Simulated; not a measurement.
Start from AgI in the rock salt structure (space group Fm-3m, No. 225; a = 6.0312 Å; a model cell, its experimental status unchecked).

Levels (PAW): PBE-D3(BJ) (420 eV, no spin-orbit coupling); PBE+SOC (420 eV, spin-orbit coupling included).

Its gap is 0.55 eV with PBE-D3(BJ) and 0.31 eV with PBE+SOC.

The change: the cell is scaled by 0.9921 in all directions; the atoms relax in the strained cell.

With PBE-D3(BJ) the gap becomes 0.49 eV.

If the PBE+SOC correction stayed the same, what would the PBE+SOC gap be, and what does the PBE+SOC run give?

A rigid correction of -0.24 eV gives 0.25 eV. The PBE+SOC run gives 0.24 eV, so the two effects roughly add.

Single points use the geometry relaxed with PBE-D3(BJ). The spin-orbit shifts are approximate. With I present, leaving out spin-orbit coupling can change the band edges. Whether these cells are dynamically stable was not tested. The base started in Pnma and relaxed to Fm-3m at this level. This is not the structure that AgI has at room temperature and ambient pressure. The zero or small gap of AgI under isotropic strain −0.79 % can change with the level of theory.
